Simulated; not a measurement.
A run: ZnS with a change (tensor shear ε_yz = +3.54 %); the program, PBE, PAW, cutoff 420 eV, no spin-orbit coupling, earlier PAW set.

Input:

Input:
```yaml
crystal:
  lattice:
    - [3.8451422785, 0, 0]
    - [-1.9225711393, 3.3299908944, 0.1178816777]
    - [0, 0.2232228336, 6.305729764]
  atoms:
    - { symbol: Zn, position: [0.6666666667, 0.3333333333, 0.9998522262] }
    - { symbol: Zn, position: [0.3333333333, 0.6666666667, 0.4998522262] }
    - { symbol: S, position: [0.6666666667, 0.3333333333, 0.6253477738] }
    - { symbol: S, position: [0.3333333333, 0.6666666667, 0.1253477738] }
basis: { ecutwfc: 420, ecutrho_ratio: 4, xc_grid: 2, fft_grid_basis: typed }
kpoints: { mp_grid: { grid: [10, 10, 5] } }
hamiltonian:
  xc: pbe
  dispersion: none
  pseudopotentials: { paw: { folder: ./paw }, kind: paw }
scf: { occupations: { method: fermi_dirac, width: 0.05 }, convergence: { dr2_threshold: 0.0000000004 } }
relax: { f_tol: 0.005, max_steps: 50 }
output: { forces: true, stress: true }
checkpoint: { write: state.ck, write_every: 1000 }
```

Output (explanatory and most iteration lines left out):

```
Relaxation: its limit of steps is 50 (relax.max_steps)
Pseudopotential: Zn, paw, valence charge 12
Pseudopotential: S, paw, valence charge 6
Crystal: 4 atoms, lattice volume = 80.639 Å³
Basis set: ecut = 420 eV, 1571 PW (Γ), exchange–correlation on 54×54×90 points (8 copies of the dense FFT grid, shifted against one another)
Bands: 22, of which v1, the nominal top of the filled ones, is band 18 counted from 1 (17 counted from 0)
Symmetry: 2 space group operations
Space group: Cm (ITA 8), of the structure as read, at distance tolerance 4.3e-5 Å
k-points: 141 of 500 (time reversal used)
Functional: x = pbe(κ = 0.804, μ = 0.2195149727645171), c = pbe(β = 0.06672455060314922)
SCF iter   1: F=—  HF=-8445.611218 eV  |F-HF|=—  |Δ(HF+E_count)|=         —  Δρ=4.13e-2  dr2=8.32e-1  ethr=3.10e-3  ⟨swp⟩=6.9  Hψ=17658  notcnv=0
SCF iter   2: F=—  HF=-8445.443271 eV  |F-HF|=—  |Δ(HF+E_count)|=   1.68e-1  Δρ=1.59e-2  dr2=1.75e-1  ethr=2.31e-3  ⟨swp⟩=2.0  Hψ=7048  notcnv=0
SCF 1 converged in 12 iterations: F = -8445.416993 eV  dr2 = 1.10e-10
relax step   1: F+E_penalty+E_count = -8445.41699253 eV  Δ(F+E_penalty+E_count) = +0.000e0 eV  max|allowed force component| = 2.675e-1 eV/Å  Δτ_max = 0.0000 Å  (12 SCF iters, accepted)
Crystal: 4 atoms, lattice volume = 80.639 Å³
SCF iter   1: F=—  HF=-8445.421936 eV  |F-HF|=—  |Δ(HF+E_count)|=         —  Δρ=6.70e-4  dr2=2.01e-4  ethr=5.71e-7  ⟨swp⟩=3.1  Hψ=13532  notcnv=0
SCF iter   2: F=—  HF=-8445.421894 eV  |F-HF|=—  |Δ(HF+E_count)|=   4.25e-5  Δρ=3.75e-4  dr2=6.75e-5  ethr=5.58e-7  ⟨swp⟩=1.0  Hψ=3102  notcnv=0
SCF 2 converged in 9 iterations: F = -8445.421871 eV  dr2 = 2.76e-11
relax step   2: F+E_penalty+E_count = -8445.42187110 eV  Δ(F+E_penalty+E_count) = -4.879e-3 eV  max|allowed force component| = 1.737e-1 eV/Å  Δτ_max = 0.0095 Å  (9 SCF iters, accepted)
Crystal: 4 atoms, lattice volume = 80.639 Å³
SCF iter   1: F=—  HF=-8445.426280 eV  |F-HF|=—  |Δ(HF+E_count)|=         —  Δρ=1.36e-3  dr2=8.38e-4  ethr=2.23e-5  ⟨swp⟩=4.3  Hψ=10152  notcnv=0
SCF iter   2: F=—  HF=-8445.426076 eV  |F-HF|=—  |Δ(HF+E_count)|=   2.04e-4  Δρ=7.60e-4  dr2=2.76e-4  ethr=2.33e-6  ⟨swp⟩=2.1  Hψ=5490  notcnv=0
SCF 3 converged in 9 iterations: F = -8445.426006 eV  dr2 = 2.13e-10
relax step   3: F+E_penalty+E_count = -8445.42600584 eV  Δ(F+E_penalty+E_count) = -4.135e-3 eV  max|allowed force component| = 6.464e-3 eV/Å  Δτ_max = 0.0164 Å  (9 SCF iters, accepted)
Crystal: 4 atoms, lattice volume = 80.639 Å³
SCF iter   1: F=—  HF=-8445.426013 eV  |F-HF|=—  |Δ(HF+E_count)|=         —  Δρ=6.73e-5  dr2=2.00e-6  ethr=1.03e-7  ⟨swp⟩=3.1  Hψ=8654  notcnv=0
SCF iter   2: F=—  HF=-8445.426005 eV  |F-HF|=—  |Δ(HF+E_count)|=   7.86e-6  Δρ=3.52e-5  dr2=5.70e-7  ethr=5.56e-9  ⟨swp⟩=2.0  Hψ=5872  notcnv=0
SCF 4 converged in 6 iterations: F = -8445.426005 eV  dr2 = 1.27e-10
relax step   4: F+E_penalty+E_count = -8445.42600496 eV  Δ(F+E_penalty+E_count) = +8.794e-7 eV  max|allowed force component| = 7.436e-3 eV/Å  Δτ_max = 0.0012 Å  (6 SCF iters, rejected (line search))
Crystal: 4 atoms, lattice volume = 80.639 Å³
SCF iter   1: F=—  HF=-8445.426018 eV  |F-HF|=—  |Δ(HF+E_count)|=         —  Δρ=3.85e-5  dr2=7.87e-7  ethr=1.74e-8  ⟨swp⟩=3.2  Hψ=8991  notcnv=0
SCF iter   2: F=—  HF=-8445.426010 eV  |F-HF|=—  |Δ(HF+E_count)|=   7.90e-6  Δρ=1.98e-5  dr2=2.16e-7  ethr=2.19e-9  ⟨swp⟩=2.1  Hψ=5902  notcnv=0
SCF 5 converged in 6 iterations: F = -8445.426010 eV  dr2 = 4.96e-11
relax step   5: F+E_penalty+E_count = -8445.42600991 eV  Δ(F+E_penalty+E_count) = -4.069e-6 eV  max|allowed force component| = 5.989e-4 eV/Å  Δτ_max = 0.0006 Å  (6 SCF iters, accepted)
SCF converged after 6 iterations
Free energy (F): -8445.426010 eV
Internal energy: -8445.426010 eV  (E = F + TS)
E sigma→0 (E₀):  -8445.426010 eV
Fermi energy:    6.602476 eV
--- Forces (eV/Å), atoms counted from 1 ---
  atom   1  Zn     0.00000000    -0.00009836     0.00021742
  atom   2  Zn    -0.00000000     0.00040019    -0.00004050
  atom   3  S     -0.00000000     0.00017350    -0.00059893
  atom   4  S      0.00000000    -0.00047535     0.00042202
--- Stress (GPa, compression-positive) ---
        0.081481       0.000000       0.000000
        0.000000      -0.135210      -1.945259
        0.000000      -1.945259       0.062328
  P = ⅓ Tr σ = 0.0029 GPa (0.029 kbar)
--- Relaxed structure (5 steps of the walk, 4 accepted, 0 SCFs on fresh bases) ---
  atoms:
    - { symbol: Zn, position: [0.669130922799322, 0.33826184559864403, 0.999792958629344] }
    - { symbol: Zn, position: [0.3369187185677702, 0.6738374371355406, 0.49971896741044525] }
    - { symbol: S, position: [0.6645746571425349, 0.32914931428506977, 0.6254036080992859] }
    - { symbol: S, position: [0.32937570149037265, 0.6587514029807455, 0.1254844658609248] }
```

The cells carry an imposed strain or load. No phonon test of stability was made. The cell was made from ZnS in the wurtzite structure (space group P6_3mc, No. 186) by this change: tensor shear ε_yz = +3.54 %.
